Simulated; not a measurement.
# A computed series for CsSnI3: alloy series

Start from CsSnI$_{3}$ in the cubic perovskite structure (space group Pm-3m, No. 221; a = 6.1304 Å).

The other end (x = 1) is CsSnTe3 in the cubic perovskite structure (space group Pm-3m, No. 221; a hypothetical phase, not in the database extracts checked): 38.64 Å³/atom, gap zero; this end may not be an ambient phase.

Te replaces a fraction x of I; each row is one arrangement (x, atoms in the cell, starting space group or random), fully relaxed.

Level of theory: plane-wave PAW DFT at the PBEsol level (unnamed code 420 eV), scalar-relativistic without spin-orbit coupling.

Notes on the quantities. mixing energy: to 0.01 eV only: unlike meshes or grids; against an end that may be hypothetical; deviation of the volume from the linear: Vegard-type) interpolation.

| change | shortest interatomic distance | mixing energy | deviation of the volume from the linear | density |
|---|---|---|---|---|
| base | 3.065 Å | – | – | 4.56 g/cm³ |
| x(Te) = 0.5, 10 atoms, Cmmm (arrangement A) | 2.845 Å | +0.03 eV/atom | -1.8 % | 5.06 g/cm³ |
| x(Te) = 0.5, 10 atoms, Cmmm (arrangement B) | 2.861 Å | +0.02 eV/atom | -2.1 % | 5.07 g/cm³ |
| x(Te) = 0.667, 10 atoms, Imma | 2.871 Å | +0.03 eV/atom | -1.4 % | 5.19 g/cm³ |
| x(Te) = 0.833, 10 atoms, P4/mmm | 2.880 Å | +0.02 eV/atom | -0.7 % | 5.32 g/cm³ |

Each cell is one ordered arrangement of few atoms, which overstates ordering effects compared with a random alloy. With I present, leaving out spin-orbit coupling can change the band edges. Stability against distortions was not tested. The final runs are not spin-polarised. An odd electron count without spin: Cs2Sn2Te3I3, CsSnTe3 and Cs2Sn2Te5I. Many cubic perovskites are stable only at high temperature; tilts and polar distortions were not tested. The zero or small gap of CsSnI3 can change with the level of theory.
